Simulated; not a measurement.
Phonon-limited resistivity of Ti3In (I4/mmm) against temperature in μΩ·cm, PBEsol, DFPT electron-phonon coupling, linearised Boltzmann equation run with an electronic-structure code, harmonic crystal at a fixed cell. x, y and z are the axes of this cell:
```
InTi3
1.0
   -2.00985     2.00985     4.32116
    2.00985    -2.00985     4.32116
    2.00985     2.00985    -4.32116
Ti In
3 1
Direct
  0.75000   0.25000   0.50000
  0.25000   0.75000   0.50000
  0.50000   0.50000   0.00000
  0.00000   0.00000   0.00000
```

```tsv
T	ρ (x, y)	ρ (z)
50 K	0.93	3.6
77 K	3.2	12.0
100 K	5.8	22
150 K	12.1	?
200 K	18.3	?
250 K	24	89
273 K	27	98
```

Some entries are withheld; supply them.


- 150 K, ρ (z): 45
- 200 K, ρ (z): 67

A metal at this level (no band gap). Only scattering by harmonic phonons is included (no impurities, grain boundaries, electron-electron scattering or thermal expansion). Spin-orbit coupling is left out. Halving the electron mesh (20x20x20) moves the resistivity by up to 4 %. Smearing 0.20 eV; phonons on a 5x5x5 q mesh, which this run doesn't test and which matters most at low temperature.

Computed structure with no diffraction record at hand here (it may be known, metastable or hypothetical): Ti3In (I4/mmm).
